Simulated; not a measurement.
Start of a relaxation of fcc Ag (0 0 1) on zinc-blende GaAs (0 0 1) (film strained to the substrate, started from cuts of the bulks and a machine-learned relaxation; slabs As5Ga6 and Ag12, which can lie off the formulas), prepared with a machine-learned potential:

```yaml
crystal:
  lattice:
    - [4.06279, 0.00000, -0.01983]
    - [0.00000, 4.06279, -0.05947]
    - [0.52871, -1.12153, 28.98455]
  atoms:
    - { symbol: As, position: [0.98912, 0.47471, 0.08290] }
    - { symbol: As, position: [0.95689, 0.54687, 0.28150] }
    - { symbol: As, position: [0.47174, 0.01572, 0.18267] }
    - { symbol: As, position: [0.94457, 0.65968, 0.48236] }
    - { symbol: As, position: [0.44359, 0.08871, 0.38136] }
    - { symbol: Ga, position: [0.97462, 0.99409, 0.13350] }
    - { symbol: Ga, position: [0.49580, 0.39906, 0.03287] }
    - { symbol: Ga, position: [0.94412, 0.06231, 0.33153] }
    - { symbol: Ga, position: [0.46138, 0.53817, 0.23186] }
    - { symbol: Ga, position: [0.03103, 0.18338, 0.53204] }
    - { symbol: Ga, position: [0.44522, 0.60564, 0.43132] }
    - { symbol: Ag, position: [0.03041, 0.24549, 0.67185] }
    - { symbol: Ag, position: [0.52988, 0.74627, 0.67153] }
    - { symbol: Ag, position: [0.52980, 0.20833, 0.59498] }
    - { symbol: Ag, position: [0.03067, 0.71087, 0.59917] }
    - { symbol: Ag, position: [0.02158, 0.31091, 0.81999] }
    - { symbol: Ag, position: [0.52167, 0.81068, 0.82001] }
    - { symbol: Ag, position: [0.52722, 0.28126, 0.74591] }
    - { symbol: Ag, position: [0.02709, 0.78116, 0.74590] }
    - { symbol: Ag, position: [0.00581, 0.36931, 0.96631] }
    - { symbol: Ag, position: [0.50580, 0.87159, 0.97050] }
    - { symbol: Ag, position: [0.51438, 0.33962, 0.89391] }
    - { symbol: Ag, position: [0.01460, 0.83921, 0.89421] }
```

All values below come from PBE (plane waves to 420 eV, PAW). Spin–orbit coupling is left out; the runs are not spin-polarised. Its k-point mesh 8×8×1, Fermi–Dirac width 0.05 eV.

Held fixed: cell quantities a, b, gamma; free forces relaxed under 0.04 eV/Å.

Q: What does it relax into, and how much energy is released?

A: The energy falls by 0.105 eV, and the end has space group P1.

```yaml
crystal:
  lattice:
    - [4.06259, -0.00049, -0.04526]
    - [-0.00030, 4.06208, -0.09652]
    - [0.34735, -1.38568, 28.98782]
  atoms:
    - { symbol: As, position: [0.99740, 0.44678, 0.08329] }
    - { symbol: As, position: [0.99485, 0.54809, 0.28243] }
    - { symbol: As, position: [0.49584, 0.99717, 0.18312] }
    - { symbol: As, position: [0.99271, 0.64814, 0.48146] }
    - { symbol: As, position: [0.49380, 0.09867, 0.38173] }
    - { symbol: Ga, position: [0.99625, 0.97243, 0.13342] }
    - { symbol: Ga, position: [0.49800, 0.42143, 0.03191] }
    - { symbol: Ga, position: [0.99402, 0.07351, 0.33209] }
    - { symbol: Ga, position: [0.49520, 0.52266, 0.23278] }
    - { symbol: Ga, position: [0.99457, 0.17439, 0.53312] }
    - { symbol: Ga, position: [0.49278, 0.62396, 0.43141] }
    - { symbol: Ag, position: [0.99651, 0.24118, 0.67210] }
    - { symbol: Ag, position: [0.49660, 0.74154, 0.67256] }
    - { symbol: Ag, position: [0.49455, 0.20278, 0.59519] }
    - { symbol: Ag, position: [0.99505, 0.70546, 0.60010] }
    - { symbol: Ag, position: [0.99868, 0.31433, 0.81932] }
    - { symbol: Ag, position: [0.49879, 0.81446, 0.81944] }
    - { symbol: Ag, position: [0.49790, 0.27800, 0.74598] }
    - { symbol: Ag, position: [0.99808, 0.77765, 0.74579] }
    - { symbol: Ag, position: [0.99879, 0.38785, 0.96541] }
    - { symbol: Ag, position: [0.49870, 0.88996, 0.96964] }
    - { symbol: Ag, position: [0.49895, 0.35139, 0.89313] }
    - { symbol: Ag, position: [0.99896, 0.85119, 0.89275] }
```
